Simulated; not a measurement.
# Rh, response to strain

The reference is Rh in the fcc (Cu type) structure (space group Fm-3m, No. 225; relaxed with 0.1 eV smearing).

```xyz
1
Lattice="0.0000 1.9160 1.9160 1.9160 0.0000 1.9160 1.9160 1.9160 0.0000" Properties=species:S:1:pos:R:3 pbc="T T T"
Rh     0.0000     0.0000     0.0000
```

Cartesian axes are those of the cell as printed.

Strains are applied to the cell and any free atomic positions relax; under biaxial strain the out-of-plane vector relaxes too.

Level of theory: PBE, PAW, cutoff 420 eV, scalar-relativistic without spin-orbit coupling.

Notes on the quantities. energy relative to the base: free energy F; in-plane stress: mean in-plane stress (compression positive).

```json
[
 {"case": "base", "energy relative to the base": "0 meV/atom", "in-plane stress": "–", "out-of-plane strain": "–"},
 {"case": "biaxial strain −3.00 %, plane normal [001], relaxed out of plane", "energy relative to the base": "+37 meV/atom", "in-plane stress": "(withheld)", "out-of-plane strain": "+2.74 %"},
 {"case": "biaxial strain −2.00 %, plane normal [001], relaxed out of plane", "energy relative to the base": "+16 meV/atom", "in-plane stress": "+9.5 GPa", "out-of-plane strain": "+1.80 %"},
 {"case": "biaxial strain −1.50 %, plane normal [001], relaxed out of plane", "energy relative to the base": "+8.9 meV/atom", "in-plane stress": "+6.9 GPa", "out-of-plane strain": "+1.34 %"},
 {"case": "biaxial strain −1.00 %, plane normal [001], relaxed out of plane", "energy relative to the base": "+3.9 meV/atom", "in-plane stress": "+4.5 GPa", "out-of-plane strain": "+0.89 %"},
 {"case": "biaxial strain −0.50 %, plane normal [001], relaxed out of plane", "energy relative to the base": "+1.0 meV/atom", "in-plane stress": "+2.2 GPa", "out-of-plane strain": "+0.44 %"},
 {"case": "biaxial strain +1.00 %, plane normal [001], relaxed out of plane", "energy relative to the base": "+3.6 meV/atom", "in-plane stress": "-4.0 GPa", "out-of-plane strain": "-0.88 %"},
 {"case": "biaxial strain +1.50 %, plane normal [001], relaxed out of plane", "energy relative to the base": "+8.0 meV/atom", "in-plane stress": "(withheld)", "out-of-plane strain": "-1.32 %"},
 {"case": "biaxial strain +2.00 %, plane normal [001], relaxed out of plane", "energy relative to the base": "+14 meV/atom", "in-plane stress": "-7.6 GPa", "out-of-plane strain": "(withheld)"},
 {"case": "biaxial strain +2.50 %, plane normal [001], relaxed out of plane", "energy relative to the base": "+21 meV/atom", "in-plane stress": "-9.2 GPa", "out-of-plane strain": "-2.19 %"}
]
```

Question: Complete the table.

Answer: 
- biaxial strain −3.00 %, plane normal [001], relaxed out of plane, in-plane stress: +15.0 GPa
- biaxial strain +1.50 %, plane normal [001], relaxed out of plane, in-plane stress: -5.9 GPa
- biaxial strain +2.00 %, plane normal [001], relaxed out of plane, out-of-plane strain: -1.75 %

Stability against distortions was not tested. All final runs are without spin polarisation. Rh lies near a magnetic instability that expansion can trigger; it was not tested.
